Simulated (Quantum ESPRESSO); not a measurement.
# Input and output of a self-consistent single point for LaAlSi (I4_1md, 6 atoms in the cell) (Quantum ESPRESSO)

Computed with LDA (PZ), GBRV 1.5 ultrasoft (LDA) pseudopotentials (plane waves; Quantum ESPRESSO).

Input:

```fortran
&CONTROL
    calculation = 'scf'
    prefix = 'run'
    outdir = './tmp'
    pseudo_dir = './'
    tprnfor = .true.
    tstress = .true.
/
&SYSTEM
    ibrav = 0
    nat = 6
    ntyp = 3
    ecutwfc = 40
    ecutrho = 200
    occupations = 'smearing'
    smearing = 'fermi-dirac'
    degauss = 0.0073499
/
&ELECTRONS
    conv_thr = 1.0e-11
    mixing_beta = 0.4
/
ATOMIC_SPECIES
La   138.9055  la_lda_v1.uspp.F.UPF
Al    26.9815  al_lda_v1.uspp.F.UPF
Si    28.0850  si_lda_v1.uspp.F.UPF
ATOMIC_POSITIONS {crystal}
La    0.3750300000    0.8750300000    0.5000000000
La    0.6250300000    0.6250300000    0.0000000000
Al    0.2082600000    0.2082600000    0.0000000000
Al    0.9582600000    0.4582600000    0.5000000000
Si    0.7917100000    0.2917100000    0.5000000000
Si    0.0417100000    0.0417100000    0.0000000000
K_POINTS {automatic}
9 9 9  0 0 0
CELL_PARAMETERS {angstrom}
  -2.1413110000     2.1413110000     7.2377250000
   2.1413110000    -2.1413110000     7.2377250000
   2.1413110000     2.1413110000    -7.2377250000
```

Log, with long lists cut:

```
     Message from routine setup:
     using ibrav=0 with symmetry is DISCOURAGED, use correct ibrav instead
     G-vector sticks info
     --------------------
     sticks:   dense  smooth     PW     G-vecs:    dense   smooth      PW
     Sum        2501    1985    619                42833    30627    5311

     bravais-lattice index     =            0
     lattice parameter (alat)  =      14.8262  a.u.
     unit-cell volume          =     895.8147 (a.u.)^3
     number of atoms/cell      =            6
     number of atomic types    =            3
     number of electrons       =        36.00
     number of Kohn-Sham states=           22
     kinetic-energy cutoff     =      40.0000  Ry
     charge density cutoff     =     200.0000  Ry
     scf convergence threshold =      1.0E-11
     mixing beta               =       0.4000
     number of iterations used =            8  plain     mixing
     Exchange-correlation= SLA  PZ   NOGX NOGC
                           (   1   1   0   0   0   0   0)

     crystal axes: (cart. coord. in units of alat)
               a(1) = (  -0.272928   0.272928   0.922508 )
               a(2) = (   0.272928  -0.272928   0.922508 )
               a(3) = (   0.272928   0.272928  -0.922508 )

     reciprocal axes: (cart. coord. in units 2 pi/alat)
               b(1) = (  0.000000  1.831986  0.542001 )
               b(2) = (  1.831986  0.000000  0.542001 )
               b(3) = (  1.831986  1.831986  0.000000 )

     ./la_lda_v1.uspp.F.UPF
     Pseudo is Ultrasoft + core correction, Zval = 11.0
     Using radial grid of  995 points,  8 beta functions with:
     Q(r) pseudized with  8 coefficients,  rinner =    1.700   1.700   1.700
                                                       1.700   1.700   1.700
                                                       1.700

     ./al_lda_v1.uspp.F.UPF
     Pseudo is Ultrasoft + core correction, Zval =  3.0
     Using radial grid of  893 points,  3 beta functions with:
     Q(r) pseudized with  8 coefficients,  rinner =    0.900   0.900   0.900
                                                       0.900   0.900

     ./si_lda_v1.uspp.F.UPF
     Pseudo is Ultrasoft + core correction, Zval =  4.0
     Using radial grid of  899 points,  6 beta functions with:
     Q(r) pseudized with  8 coefficients,  rinner =    0.900   0.900   0.900
                                                       0.900   0.900

     atomic species   valence    mass     pseudopotential
     La               11.00   138.90550     La( 1.00)
     Al                3.00    26.98150     Al( 1.00)
     Si                4.00    28.08500     Si( 1.00)

      8 Sym. Ops. (no inversion) found ( 4 have fractional translation)

   Cartesian axes

     site n.     atom                  positions (alat units)
         1        La     tau(   1) = (   0.2729278   0.0000000   0.6919363  )
         2        La     tau(   2) = (   0.0000000   0.0000000   1.1531902  )
         3        Al     tau(   3) = (   0.0000000   0.0000000   0.3842430  )
         4        Al     tau(   4) = (  -0.0000000   0.2729278   0.8454969  )
         5        Si     tau(   5) = (   0.0000000   0.2729278   0.5382096  )
         6        Si     tau(   6) = (   0.0000000   0.0000000   0.0769556  )

     number of k points=    75  Fermi-Dirac smearing, width (Ry)=  0.0073
                       cart. coord. in units 2pi/alat
        k(    1) = (   0.0000000   0.0000000   0.0000000), wk =   0.0027435
        k(    2) = (   0.2035540   0.2035540   0.0000000), wk =   0.0109739
        k(    3) = (   0.4071081   0.4071081   0.0000000), wk =   0.0109739
   [... 72 lines left out ...]

     Dense  grid:    42833 G-vectors     FFT dimensions: (  72,  72,  72)

     Smooth grid:    30627 G-vectors     FFT dimensions: (  60,  60,  60)

     Initial potential from superposition of free atoms

     starting charge      35.9371, renormalised to      36.0000

     negative rho (up, down):  1.660E-01 0.000E+00

     Self-consistent Calculation

     iteration #  1     ecut=    40.00 Ry     beta= 0.40
     Davidson diagonalization with overlap
     ethr =  1.00E-02,  avg # of iterations =  2.0

     Threshold (ethr) on eigenvalues was too large:
     Diagonalizing with lowered threshold

     Davidson diagonalization with overlap
     ethr =  1.24E-04,  avg # of iterations =  5.5

     negative rho (up, down):  1.518E-01 0.000E+00

     total energy              =    -237.28452980 Ry
     estimated scf accuracy    <       0.05013330 Ry

     iteration #  2     ecut=    40.00 Ry     beta= 0.40
     Davidson diagonalization with overlap
     ethr =  1.39E-04,  avg # of iterations =  2.0

     negative rho (up, down):  1.384E-01 0.000E+00

     total energy              =    -237.28548513 Ry
     estimated scf accuracy    <       0.01070934 Ry

     iteration #  3     ecut=    40.00 Ry     beta= 0.40
     Davidson diagonalization with overlap
     ethr =  2.97E-05,  avg # of iterations =  3.4

     negative rho (up, down):  1.299E-01 0.000E+00

     total energy              =    -237.28594605 Ry
     estimated scf accuracy    <       0.00155098 Ry

   [... 7 blocks of this kind left out ...]

     iteration # 11     ecut=    40.00 Ry     beta= 0.40
     Davidson diagonalization with overlap
     ethr =  2.32E-12,  avg # of iterations =  4.5

     negative rho (up, down):  1.288E-01 0.000E+00

     total energy              =    -237.28625401 Ry
     estimated scf accuracy    <          1.1E-11 Ry

     iteration # 12     ecut=    40.00 Ry     beta= 0.40
     Davidson diagonalization with overlap
     c_bands:  1 eigenvalues not converged
     ethr =  1.00E-13,  avg # of iterations =  6.2

     negative rho (up, down):  1.288E-01 0.000E+00

     End of self-consistent calculation

          k = 0.0000 0.0000 0.0000 (  3799 PWs)   bands (ev):

   -22.4689 -22.4318  -6.4660  -6.0746  -6.0746  -6.0557  -6.0557  -5.9338
     0.1772   2.1977   3.8398   7.7856   7.7856   8.0308   8.4547   8.6758
     8.6758   9.4981  10.3197  10.7555  11.1638  11.6765

          k = 0.2036 0.2036 0.0000 (  3807 PWs)   bands (ev):

   -22.4640 -22.4294  -6.4350  -6.1226  -6.1112  -6.1088  -6.0885  -5.9293
     0.4192   2.2290   3.9766   7.0507   7.1404   7.9375   8.2979   8.7319
     9.2971   9.7395  10.4206  10.6637  10.7792  11.3741

   [... 73 blocks of this kind left out ...]

     the Fermi energy is    10.0166 ev

!    total energy              =    -237.28625401 Ry
     estimated scf accuracy    <          6.6E-12 Ry
     smearing contrib. (-TS)   =      -0.00345450 Ry
     internal energy E=F+TS    =    -237.28279951 Ry

     The total energy is F=E-TS. E is the sum of the following terms:
     one-electron contribution =       1.22942631 Ry
     hartree contribution      =      16.40153741 Ry
     xc contribution           =    -114.99076616 Ry
     ewald contribution        =    -139.92299707 Ry

     convergence has been achieved in  12 iterations

     negative rho (up, down):  1.288E-01 0.000E+00

     Forces acting on atoms (cartesian axes, Ry/au):

     atom    1 type  1   force =    -0.00000000   -0.00000000    0.00039032
     atom    2 type  1   force =     0.00000000    0.00000000    0.00039032
     atom    3 type  2   force =     0.00000000    0.00000000    0.00284768
     atom    4 type  2   force =     0.00000000    0.00000000    0.00284768
     atom    5 type  3   force =     0.00000000    0.00000000   -0.00323800
     atom    6 type  3   force =     0.00000000   -0.00000000   -0.00323800

     Total force =     0.006123     Total SCF correction =     0.000001

     negative rho (up, down):  1.288E-01 0.000E+00
          total   stress  (Ry/bohr**3)                   (kbar)     P=      -12.60
  -0.00011417   0.00000000   0.00000000          -16.79        0.00        0.00
   0.00000000  -0.00011417   0.00000000            0.00      -16.79        0.00
   0.00000000   0.00000000  -0.00002857            0.00        0.00       -4.20

   JOB DONE.
```

The run converged in 12 iterations.

The starting cell comes from a database of computed structures (which also holds hypothetical and non-ambient phases and stackings), without a prior relaxation at this level. Its lattice was rescaled by a random factor within 2.5 % of one.

Cost on one core of a shared machine: roughly 6 min.
